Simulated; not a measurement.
## A computed series for LaNiO3: pressure series

Base system: LaNiO3 (space group R-3c, No. 167; a = 5.4094 Å, c = 12.9432 Å (hexagonal axes); non-magnetic).

Cell and atoms are relaxed at each pressure.

Computed with PBEsol, PAW, 420 eV (scalar-relativistic without spin-orbit coupling).

| pressure (GPa) | volume per atom (Å³/atom) |
|---|---|
| -2 | 11.051 |
| 0 | 10.933 |
| 0.3 | 10.916 |
| 0.7 | ? |
| 1.5 | 10.850 |
| 3 | 10.769 |
| 5 | 10.667 |
| 7.5 | 10.545 |
| 10 | 10.431 |

**Question.** Fit the third-order Birch–Murnaghan form P(V) = (3B₀/2)[(V₀/V)^(7/3) − (V₀/V)^(5/3)]·[1 + (3/4)(B₀′ − 4)((V₀/V)^(2/3) − 1)] (squares taken in P) to the rows shown and predict the withheld row.

**Answer.** Least squares on the printed values gives V₀ = 10.933 Å³/atom, B₀ = 192 GPa, B₀′ = 4.4; this predicts 10.894 Å³/atom, and the run gives 10.894 Å³/atom, in agreement.

Load acts through the strain it causes; cell and atoms are relaxed under it. Whether these cells are dynamically stable was not tested. No other phases were tried under pressure. Starting moments died away, wholly or in part, for the base; another magnetic solution may exist. No Hubbard U is applied and the magnetic state is the run's own (LaNiO3 not spin-polarised; LaNiO3 non-magnetic); small cells can't hold the antiferromagnetic order that many such compounds have, so gaps and moments can be off. The final runs are not spin-polarised.
